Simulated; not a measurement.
**Worked example: self-consistent single point of NiPtF₆ (R3, 8 atoms in the cell) in the unnamed code**

Level of theory: PBEsol, default PAW files made with PBE (plane waves; the unnamed code).

Input as run:

Unnamed-code input:
```yaml
crystal:
  lattice:
    - [2.463300, 1.422187, 4.564408]
    - [-2.463300, 1.422187, 4.564408]
    - [0.000000, -2.844374, 4.564408]
  atoms:
    - { symbol: Ni, position_ang: [-0.000000, -0.000000, 0.049994], spin: 2.0 }
    - { symbol: Pt, position_ang: [0.000000, 0.000000, 6.846612] }
    - { symbol: F, position_ang: [1.604323, -0.042310, 7.985797] }
    - { symbol: F, position_ang: [-1.604323, 0.042310, 5.707427] }
    - { symbol: F, position_ang: [-0.765520, 1.410539, 7.985797] }
    - { symbol: F, position_ang: [0.765520, -1.410539, 5.707427] }
    - { symbol: F, position_ang: [-0.838803, -1.368229, 7.985797] }
    - { symbol: F, position_ang: [0.838803, 1.368229, 5.707427] }
basis:
  ecutwfc: 420.0
kpoints:
  mp_grid: { grid: [3, 3, 3] }
hamiltonian:
  xc: pbesol
  pseudopotentials: { kind: paw }
magnetization:
  spin_polarized: true
scf:
  occupations: { method: fermi_dirac, width: 0.02 }
output:
  forces: true
  eigenvalues: true
  stress: true
```

Output, abridged:

```
WARN dft: RAYON_NUM_THREADS=1 ignored (pool sized by the plan → 1); use --threads N
Pseudopotentials: kind: paw
Pseudopotential: Ni, paw, valence charge 18
Pseudopotential: Pt, paw, valence charge 18
Pseudopotential: F, paw, valence charge 7
Crystal: 8 atoms, lattice volume = 95.942 Å³
Basis set: ecut = 420 eV, 1857 PW (Γ), exchange–correlation on 72×72×72 points (8 copies of the dense FFT grid, shifted against one another)
Bands: 48, of which v1, the nominal top of the filled ones, is band 39 counted from 1 (38 counted from 0)
Symmetry: 3 space group operations
Space group: R3 (ITA 146), of the structure as read, at distance tolerance 4.6e-5 Å
Magnetic group: BNS 146.10 (UNI 1240), of the structure as read, at distance tolerance 4.6e-5 Å
k-points: 6 of 27 (time reversal used)
PAW frozen core: Ni, regenerated for the run's functional, and the local potential with it
PAW frozen core: Pt, regenerated for the run's functional, and the local potential with it
PAW frozen core: F, regenerated for the run's functional, and the local potential with it
Initial density: superposition of atomic densities (chi_scale 0.1, normalization cell, long waves kept (reshape's long-wave potential 0.05 eV rms))
Starting moments: Σ|m| = 2 μB on 1 of 8 sites
Initial wavefunctions: pseudopotential atomic-orbital guess
Eigensolver: davidson
Functional: x = pbesol(κ = 0.804, μ = 0.12345679012345678), c = pbesol(β = 0.046)
SCF iter   1: F=—  HF=-22995.391774 eV  |F-HF|=—  |Δ(HF+E_count)|=         —  Δρ=2.66e-1 (↑1.02e-1 ↓2.66e-1)  dr2=1.01e2  dr2_m=7.80e0  M=0.032 μB ∫|m|=0.111 μB  β_m=0.30  ethr=3.10e-3  ⟨swp⟩=6.2  Hψ=2241  notcnv=0
Mixer restart at iter 1: flushing history
all-band conjugate gradients solve this SCF's bands
preconditioner: auto → Resta (q_TF=auto, 2.636 Å⁻¹)
spin=Collinear: Resta preconditioning applied to the charge; magnetization (m = ρ↑ − ρ↓) channel mixes plain (no charge-response kernel on spin).
SCF iter   2: F=—  HF=-22988.336855 eV  |F-HF|=—  |Δ(HF+E_count)|=    7.05e0  Δρ=6.13e-2 (↑4.21e-2 ↓6.13e-2)  dr2=2.71e0  dr2_m=5.02e-1  M=2.000 μB ∫|m|=2.017 μB  β_m=0.30  ethr=3.10e-3  ⟨swp⟩=4.0  Hψ=1501  notcnv=0  defer=28
SCF iter   3: F=—  HF=-22986.918891 eV  |F-HF|=—  |Δ(HF+E_count)|=    1.42e0  Δρ=3.94e-2 (↑3.16e-2 ↓3.94e-2)  dr2=1.89e0  dr2_m=2.55e-1  M=2.000 μB ∫|m|=2.024 μB  β_m=0.52  ethr=3.10e-3  ⟨swp⟩=2.4  Hψ=1197  notcnv=0  defer=35
SCF iter   4: F=—  HF=-22986.644053 eV  |F-HF|=—  |Δ(HF+E_count)|=   2.75e-1  Δρ=2.90e-2 (↑1.82e-2 ↓2.90e-2)  dr2=9.64e-1  dr2_m=6.45e-2  M=2.000 μB ∫|m|=2.062 μB  β_m=0.49  ethr=2.42e-3  ⟨swp⟩=3.0  Hψ=830  notcnv=0  defer=35
SCF iter   5: F=—  HF=-22986.415331 eV  |F-HF|=—  |Δ(HF+E_count)|=   2.29e-1  Δρ=1.62e-2 (↑6.02e-3 ↓1.62e-2)  dr2=2.07e-1  dr2_m=2.99e-2  M=2.000 μB ∫|m|=2.081 μB  β_m=0.74  ethr=1.24e-3  ⟨swp⟩=2.2  Hψ=824  notcnv=0  defer=44
SCF iter   6: F=—  HF=-22986.439217 eV  |F-HF|=—  |Δ(HF+E_count)|=   2.39e-2  Δρ=6.12e-3 (↑2.58e-3 ↓6.12e-3)  dr2=1.39e-2  dr2_m=1.35e-2  M=2.000 μB ∫|m|=2.077 μB  β_m=0.67  ethr=2.65e-4  ⟨swp⟩=2.5  Hψ=915  notcnv=0  defer=44
SCF iter   7: F=—  HF=-22986.443615 eV  |F-HF|=—  |Δ(HF+E_count)|=   4.40e-3  Δρ=2.71e-3 (↑1.93e-3 ↓2.71e-3)  dr2=2.17e-3  dr2_m=3.94e-3  M=2.000 μB ∫|m|=2.079 μB  β_m=0.84  ethr=1.78e-5  ⟨swp⟩=2.0  Hψ=799  notcnv=0  defer=46
SCF iter   8: F=—  HF=-22986.443961 eV  |F-HF|=—  |Δ(HF+E_count)|=   3.46e-4  Δρ=8.30e-4 (↑8.18e-4 ↓8.30e-4)  dr2=1.01e-3  dr2_m=1.99e-4  M=2.000 μB ∫|m|=2.082 μB  β_m=0.69  ethr=2.78e-6  ⟨swp⟩=2.1  Hψ=912  notcnv=0  defer=46
SCF iter   9: F=—  HF=-22986.443785 eV  |F-HF|=—  |Δ(HF+E_count)|=   1.76e-4  Δρ=2.12e-4 (↑2.12e-4 ↓1.45e-4)  dr2=6.79e-5  dr2_m=8.01e-6  M=2.000 μB ∫|m|=2.082 μB  β_m=0.80  ethr=1.30e-6  ⟨swp⟩=2.1  Hψ=834  notcnv=0  defer=46
SCF iter  10: F=—  HF=-22986.443812 eV  |F-HF|=—  |Δ(HF+E_count)|=   2.75e-5  Δρ=5.11e-5 (↑2.90e-5 ↓5.11e-5)  dr2=5.92e-6  dr2_m=4.72e-7  M=2.000 μB ∫|m|=2.083 μB  β_m=0.90  ethr=8.71e-8  ⟨swp⟩=2.1  Hψ=827  notcnv=0  defer=46
SCF iter  11: F=—  HF=-22986.443821 eV  |F-HF|=—  |Δ(HF+E_count)|=   8.52e-6  Δρ=1.65e-5 (↑1.47e-5 ↓1.65e-5)  dr2=8.68e-7  dr2_m=9.92e-9  M=2.000 μB ∫|m|=2.083 μB  β_m=0.95  ethr=7.59e-9  ⟨swp⟩=2.0  Hψ=870  notcnv=0  defer=46
SCF iter  12: F=—  HF=-22986.443822 eV  |F-HF|=—  |Δ(HF+E_count)|=   1.10e-6  Δρ=1.01e-5 (↑8.55e-6 ↓1.01e-5)  dr2=2.07e-7  dr2_m=2.27e-9  M=2.000 μB ∫|m|=2.083 μB  β_m=0.87  ethr=1.11e-9  ⟨swp⟩=2.0  Hψ=885  notcnv=0  defer=46
SCF iter  13: F=-22986.443822 eV  HF=-22986.443822 eV  |F-HF|=3.61e-8  |Δ(HF+E_count)|=   3.33e-8  Δρ=4.38e-6 (↑3.65e-6 ↓4.38e-6)  dr2=4.95e-8  dr2_m=1.51e-9  M=2.000 μB ∫|m|=2.083 μB  ethr=1.28e-10  ⟨swp⟩=12.0  Hψ=2576  notcnv=0
SCF 1 converged in 13 iterations: F = -22986.443822 eV  dr2 = 4.95e-8
SCF converged after 13 iterations
Magnetization: 2.0000 μB (40.0000 up, 38.0000 down)
Absolute magnetization: 2.0845 μB (∫|ρ↑−ρ↓|, with the PAW one-centre terms)
Spin contamination: 0.0127 ħ² per cell (⟨S²⟩ above its minimum at these occupations)
Per-site moments (μB) at R_I (Å): [(1.5764722902601302, 0.8079743342762747), (0.04285834474950329, 0.8118377287346257), (0.04737082515835227, 0.8118377287346261), (0.05304119648088285, 0.807974334276275), (0.047370825158352226, 0.8118377287346261), [...]
Free energy (F): -22986.443822 eV
Harris-Foulkes:  -22986.443822 eV  (|F-HF|=3.61e-8)
Internal energy: -22986.443822 eV  (E = F + TS)
E sigma→0 (E₀):  -22986.443822 eV
Fermi energy:    6.480469 eV
--- Per-component energies (eV) ---
  E_band       = -1103.711834
  E_kinetic    = 2133.465673
  E_local      = -10770.846288  (includes V_loc(G=0)·N_el)
  E_nonlocal   = 1290.116071
  E_hartree    = 4228.238467
  E_xc         = -805.611395
  E_vxc        = -1005.691722  (∫ρ·V_xc dr)
  E_paw        = -12072.514076  (= ΣΔE_a)
  E_vpaw       = -1207.256392  (= ΣTr[D̂ρ^β])
  E_aug_tail   = 0.012886  (compensation charges beyond the density's cutoff)
  E_ewald      = -6990.044086
  E_core_change = 0.738926  (= ΣΔE_core)
  E_smearing   = -0.000000  (= −TS)
  E_closure    = 0.000000  (closes the sum)
  Σ components = -22986.443822   (vs F -22986.443822, Δ=0.00e0)
--- Forces (eV/Å), atoms counted from 1 ---
  atom   1  Ni    -0.00000000    -0.00000000    -0.56573219
  atom   2  Pt    -0.00000000     0.00000000     0.26857318
  atom   3  F     -0.13689255    -0.20541462     0.00391743
  atom   4  F      0.16300350     0.06098185     0.09513321
  atom   5  F      0.24634056    -0.01584511     0.00391743
  atom   6  F     -0.13431358     0.11067425     0.09513321
  atom   7  F     -0.10944801     0.22125974     0.00391743
  atom   8  F     -0.02868992    -0.17165610     0.09513321
  max |Σ_I F_I| component: 7.08e-6 eV/Å
--- Stress (GPa, compression-positive) ---
       -2.704752       0.000059      -0.000000
       -0.000059      -2.704752      -0.000000
       -0.000000      -0.000000      -2.881305
  P = ⅓ Tr σ = -2.7636 GPa (-27.636 kbar)
  The stress holds the Pulay correction. Without it, at fixed plane waves, as pw.x and ABINIT print it: P = -3.6345 GPa
--- Band table (eV; the first three rows and the last of 12) ---
  k-point 0 ↑: bands = ["-97.7983", "-93.6881", "-58.3232", "-58.3232", "-58.3043", "-47.8242", "-47.8181", "-47.8181", "-17.5001", "-16.8264", "-16.8264", "-16.6047", "-16.4922", "-16.4922", "-1.5431", "-1.5431", "-1.4892", "-0.1853", "-0.1853", [...]
  k-point 1 ↑: bands = ["-97.7983", "-93.6881", "-58.3232", "-58.3232", "-58.3043", "-47.8242", "-47.8182", "-47.8181", "-17.2794", "-16.8814", "-16.8408", "-16.6834", "-16.5567", "-16.5268", "-1.4605", "-1.3772", "-1.1912", "-0.3613", "-0.1010", [...]
  k-point 2 ↑: bands = ["-97.7983", "-93.6881", "-58.3232", "-58.3232", "-58.3043", "-47.8242", "-47.8182", "-47.8181", "-17.2528", "-16.9007", "-16.8194", "-16.6555", "-16.5781", "-16.5645", "-1.8298", "-1.5549", "-1.1780", "-0.3674", "0.0307", [...]
  k-point 5 ↓: bands = ["-95.7466", "-93.6561", "-56.3282", "-56.3282", "-56.2885", "-47.7855", "-47.7796", "-47.7796", "-17.0143", "-16.8841", "-16.7353", "-16.6103", "-16.5021", "-16.4503", "-1.6975", "-1.3730", "-0.9273", "0.0016", "0.1250", [...]
```

The run converged in 13 iterations.

The starting cell comes from a database of computed structures (which also holds hypothetical and non-ambient phases and stackings), without a prior relaxation at this level. Its lattice was rescaled by up to half a per cent. One atom was moved a little off its site on purpose. Spin-orbit coupling is off. With one magnetic atom in the cell only a parallel order is possible. The unnamed code's pressure includes its estimate of the finite-basis (Pulay) stress. Without the estimate this run gives -3.63 GPa.
